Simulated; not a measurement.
Start of a relaxation of (CdS)6/(CdSe)4 zinc blende (001) superlattice on InP (CdS and CdSe held in this type, which need not be the stable form):

```
CELL_PARAMETERS angstrom
      4.21475     0.00000     0.00000
      0.00000     4.21475     0.00000
      0.00000     0.00000    30.52621
ATOMIC_POSITIONS crystal
  Cd 0.00000 0.00000 0.00000
  S  0.50000 0.00000 0.04850
  Cd 0.50000 0.50000 0.09700
  S  0.00000 0.50000 0.14549
  Cd 0.00000 0.00000 0.19399
  S  0.50000 0.00000 0.24249
  Cd 0.50000 0.50000 0.29098
  S  0.00000 0.50000 0.33948
  Cd 0.00000 0.00000 0.38798
  S  0.50000 0.00000 0.43648
  Cd 0.50000 0.50000 0.48497
  S  0.00000 0.50000 0.53347
  Cd 0.00000 0.00000 0.58197
  Se 0.50000 0.00000 0.63422
  Cd 0.50000 0.50000 0.68648
  Se 0.00000 0.50000 0.73873
  Cd 0.00000 0.00000 0.79098
  Se 0.50000 0.00000 0.84324
  Cd 0.50000 0.50000 0.89549
  Se 0.00000 0.50000 0.94775
```

Calculation: PBE (plane waves to 420 eV, PAW). Spin–orbit coupling is left out. Its k-point mesh 6×6×1, Fermi–Dirac width 0.01 eV.

Held fixed: cell quantities a, b, angles; free forces relaxed under 0.02 eV/Å.

### Question
What does it relax into, and how much energy is released?

### Answer
The energy falls by 0.021 eV, and the end has space group P-4m2, which the start had and the run cannot lower.

```
CELL_PARAMETERS angstrom
      4.21475     0.00000     0.00000
      0.00000     4.21475     0.00000
      0.00000     0.00000    30.65779
ATOMIC_POSITIONS crystal
  Cd 0.00000 0.00000 0.00313
  S  0.50000 0.00000 0.05123
  Cd 0.50000 0.50000 0.09924
  S  0.00000 0.50000 0.14718
  Cd 0.00000 0.00000 0.19511
  S  0.50000 0.00000 0.24305
  Cd 0.50000 0.50000 0.29098
  S  0.00000 0.50000 0.33892
  Cd 0.00000 0.00000 0.38686
  S  0.50000 0.00000 0.43479
  Cd 0.50000 0.50000 0.48273
  S  0.00000 0.50000 0.53074
  Cd 0.00000 0.00000 0.57884
  Se 0.50000 0.00000 0.63182
  Cd 0.50000 0.50000 0.68482
  Se 0.00000 0.50000 0.73790
  Cd 0.00000 0.00000 0.79098
  Se 0.50000 0.00000 0.84407
  Cd 0.50000 0.50000 0.89715
  Se 0.00000 0.50000 0.95015
```
